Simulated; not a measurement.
Start of a relaxation of (In,Tl)Sb alloy cell InTlSb2 (zinc blende start), prepared with a machine-learned potential:

```yaml
crystal:
  lattice:
    - [0.00000, 6.71385, 6.71385]
    - [6.73241, 0.00000, 6.71385]
    - [6.73241, 6.71385, 0.00000]
  atoms:
    - { symbol: Tl, position: [0.00000, 0.00000, 0.00000] }
    - { symbol: In, position: [0.00000, 0.00000, 0.50000] }
    - { symbol: In, position: [0.00000, 0.50000, 0.00000] }
    - { symbol: Tl, position: [0.00000, 0.50000, 0.50000] }
    - { symbol: Tl, position: [0.50000, 0.00000, 0.00000] }
    - { symbol: In, position: [0.50000, 0.00000, 0.50000] }
    - { symbol: In, position: [0.50000, 0.50000, 0.00000] }
    - { symbol: Tl, position: [0.50000, 0.50000, 0.50000] }
    - { symbol: Sb, position: [0.11813, 0.13187, 0.13187] }
    - { symbol: Sb, position: [0.13187, 0.11813, 0.61813] }
    - { symbol: Sb, position: [0.13187, 0.61813, 0.11813] }
    - { symbol: Sb, position: [0.11813, 0.63187, 0.63187] }
    - { symbol: Sb, position: [0.61813, 0.13187, 0.13187] }
    - { symbol: Sb, position: [0.63187, 0.11813, 0.61813] }
    - { symbol: Sb, position: [0.63187, 0.61813, 0.11813] }
    - { symbol: Sb, position: [0.61813, 0.63187, 0.63187] }
```

All values below come from PBE (plane waves to 420 eV, PAW). No spin–orbit coupling. Its k-point mesh 4×4×4, Fermi–Dirac width 0.01 eV.

Held fixed: nothing of the cell; free forces relaxed under 0.03 eV/Å.

Question: What does it relax into, and how much energy is released?

Answer: The energy falls by 0.070 eV, and the end has space group P-4m2, which the start had and the run cannot lower.

```yaml
crystal:
  lattice:
    - [0.00000, 6.71757, 6.71757]
    - [6.71922, 0.00000, 6.71757]
    - [6.71922, 6.71757, 0.00000]
  atoms:
    - { symbol: Tl, position: [0.00000, 0.00000, 0.00000] }
    - { symbol: In, position: [0.00000, 0.00000, 0.50000] }
    - { symbol: In, position: [0.00000, 0.50000, 0.00000] }
    - { symbol: Tl, position: [0.00000, 0.50000, 0.50000] }
    - { symbol: Tl, position: [0.50000, 0.00000, 0.00000] }
    - { symbol: In, position: [0.50000, 0.00000, 0.50000] }
    - { symbol: In, position: [0.50000, 0.50000, 0.00000] }
    - { symbol: Tl, position: [0.50000, 0.50000, 0.50000] }
    - { symbol: Sb, position: [0.12181, 0.12819, 0.12819] }
    - { symbol: Sb, position: [0.12819, 0.12181, 0.62181] }
    - { symbol: Sb, position: [0.12819, 0.62181, 0.12181] }
    - { symbol: Sb, position: [0.12181, 0.62819, 0.62819] }
    - { symbol: Sb, position: [0.62181, 0.12819, 0.12819] }
    - { symbol: Sb, position: [0.62819, 0.12181, 0.62181] }
    - { symbol: Sb, position: [0.62819, 0.62181, 0.12181] }
    - { symbol: Sb, position: [0.62181, 0.62819, 0.62819] }
```
